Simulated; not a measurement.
A computed series for Cs: pressure series

Consider Cs in the fcc (Cu type) structure (space group Fm-3m, No. 225; a = 7.5772 Å).

Cell and atoms are relaxed at each pressure.

Calculations: PBEsol (PAW, no SOC).

Notes on the quantities. enthalpy: H = E + PV relative to the base's energy.

```
variant                enthalpy     density
----------------  -------------  ----------
base                          –  2.03 g/cm³
pressure 0.3 GPa  +0.19 eV/atom  2.29 g/cm³
pressure 0.7 GPa  +0.42 eV/atom  2.57 g/cm³
pressure 1.5 GPa  +0.81 eV/atom  3.04 g/cm³
pressure 3 GPa    +1.41 eV/atom  3.91 g/cm³
pressure 5 GPa    +2.05 eV/atom  5.02 g/cm³
pressure 7.5 GPa  +2.65 eV/atom  6.32 g/cm³
pressure 10 GPa   +3.17 eV/atom  7.06 g/cm³
```

Load acts through the strain it causes; cell and atoms are relaxed under it. Whether these cells are dynamically stable was not tested. No other phases were tried under pressure. All final runs are without spin polarisation. This is not the structure that Cs has at room temperature and ambient pressure.
